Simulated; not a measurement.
Partial pair distribution functions of a relaxed model of amorphous Si₃₀N₄₀H₆, broadened by 0.06 Å; density 2.85 g/cm³. These are PBE, scalar-relativistic without spin-orbit coupling (plane waves to 420 eV, PAW) values and carry that method's errors. The usual formal charges leave 6 electrons over, so the level spacing at the Fermi energy parts defect or band states and needn't be the band gap.

It comes from a melt-quench run on a machine-learned potential (CHGNet), relaxed afterwards by DFT. N atoms were pushed apart under 1.9 Å during the dynamics, to hinder bonds among them. The hot cell started wider than the set density and was brought back towards it in steps. It is the lowest in DFT energy of 2 quenches. It is a model cell: composition and starting density were chosen by hand, and all elements were melted together. No dispersion term was used. Its density started from a set value of 2.85 and ended at 2.85 g/cm³. Cooling (nominally 500 K/ps over its main leg) ran many orders faster than in experiment, which tends to leave more defects and strain. One small periodic cell is one sample of the glass; other quenches scatter about these values. The volume was held where the preparation left it, at a PBE pressure of -0.4 GPa (tension). Stress components on the final sampling reach 7.1 GPa.

```csv
r (Å),g Si-N,g N-H,g Si-Si,g N-N
0.80,0.00,0.02,0.00,0.00
0.90,0.00,1.63,0.00,0.00
1.00,0.00,9.77,0.00,0.00
1.10,0.00,4.15,0.00,0.00
1.20,0.00,0.13,0.00,0.00
1.30,0.00,0.00,0.00,0.00
1.40,0.00,0.00,0.00,0.00
1.50,0.02,0.00,0.00,0.00
1.60,1.17,0.00,0.00,0.00
1.70,7.54,0.00,0.00,0.00
1.80,8.22,0.00,0.00,0.00
1.90,2.36,0.01,0.00,0.00
2.00,0.64,0.35,0.00,0.00
2.10,0.15,0.91,0.00,0.00
2.20,0.16,0.97,0.00,0.00
2.30,0.10,0.56,0.06,0.17
2.40,0.06,0.35,0.25,0.63
2.50,0.10,0.87,0.70,0.81
2.60,0.05,0.57,0.90,1.28
2.70,0.10,0.64,1.27,2.33
2.80,0.14,0.64,1.91,3.40
2.90,0.20,1.16,2.73,3.62
3.00,0.54,1.54,2.46,2.57
3.10,0.69,1.70,2.55,1.21
3.20,0.83,1.74,2.47,0.88
3.30,1.20,1.17,1.86,0.67
3.40,1.27,1.59,1.14,0.65
3.50,1.20,1.66,0.42,0.57
3.60,1.26,1.66,0.40,0.56
3.70,1.19,1.70,0.33,0.42
3.80,1.04,0.75,0.31,0.45
3.90,1.10,0.81,0.32,0.54
4.00,1.44,1.01,0.31,0.57
4.10,1.42,0.72,0.33,0.58
4.20,1.44,0.82,0.49,0.85
4.30,1.32,0.85,0.84,0.78
4.40,1.43,0.81,0.70,0.61
4.50,1.29,0.80,0.91,0.61
4.60,1.23,0.84,0.95,1.00
4.70,0.84,1.06,1.10,1.21
```

Within 2.32 Å each Si has 3.97 N neighbours on average.
